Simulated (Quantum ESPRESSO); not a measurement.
Convergence series on SiP₂ (Pa-3, 12 atoms in the cell)

```yaml
crystal:
  lattice:
    - [5.63944, 0.00000, 0.00000]
    - [0.00000, 5.63944, 0.00000]
    - [0.00000, 0.00000, 5.63944]
  atoms:
    - { symbol: Si, position: [0.00000, 0.50000, 0.50000] }
    - { symbol: Si, position: [0.50000, 0.50000, 0.00000] }
    - { symbol: Si, position: [0.50000, 0.00000, 0.50000] }
    - { symbol: Si, position: [0.00000, 0.00000, 0.00000] }
    - { symbol: P, position: [0.60829, 0.60829, 0.60829] }
    - { symbol: P, position: [0.39171, 0.39171, 0.39171] }
    - { symbol: P, position: [0.89171, 0.39171, 0.10829] }
    - { symbol: P, position: [0.10829, 0.60829, 0.89171] }
    - { symbol: P, position: [0.10829, 0.89171, 0.39171] }
    - { symbol: P, position: [0.89171, 0.10829, 0.60829] }
    - { symbol: P, position: [0.39171, 0.10829, 0.89171] }
    - { symbol: P, position: [0.60829, 0.89171, 0.10829] }
```

Method: PBEsol, PseudoDojo standard norm-conserving (PBESOL) pseudopotentials (plane waves; Quantum ESPRESSO).

The starting cell comes from a database of computed structures (which also holds hypothetical and non-ambient phases and stackings), without a prior relaxation at this level. Its lattice was rescaled by a random factor within 2.5 % of one. In the base run, with a pressure of about 4 GPa the cell is away from its equilibrium volume at this level. The run gives no clean gap (levels at the Fermi energy touch, overlap or are partly filled at this smearing), which alone does not show that the compound is a metal.

Held fixed: ecutwfc = 45 Ry; occupations = smearing; smearing = gaussian; degauss = 0.0099958 Ry; potentials = {Si: Si.upf, P: P.upf}; K_POINTS = automatic 5 5 5 0 0 0.

ΔF is the free energy per atom less that of the last row (7.3e-14 Ry).

```csv
conv_thr,ΔF (meV/atom),pressure (GPa),largest force (eV/Å),iterations
0.0073 Ry,0.30,4.22,0.462,3
0.00073 Ry,0.30,4.22,0.462,3
7.3e-05 Ry,0.01,4.06,0.459,4
7.3e-06 Ry,0.00,4.09,0.465,5
7.3e-07 Ry,0.00,4.09,0.465,5
7.3e-08 Ry,0.00,4.10,0.465,6
1e-08 Ry,0.00,4.10,0.465,7
7.3e-10 Ry,0.00,4.10,0.465,9
7.3e-12 Ry,0.00,4.10,0.465,10
7.3e-14 Ry,0.00,4.10,0.465,11
```

Energy within 5 meV/atom of the last row: from conv_thr = 0.0073 Ry on, the coarsest one.
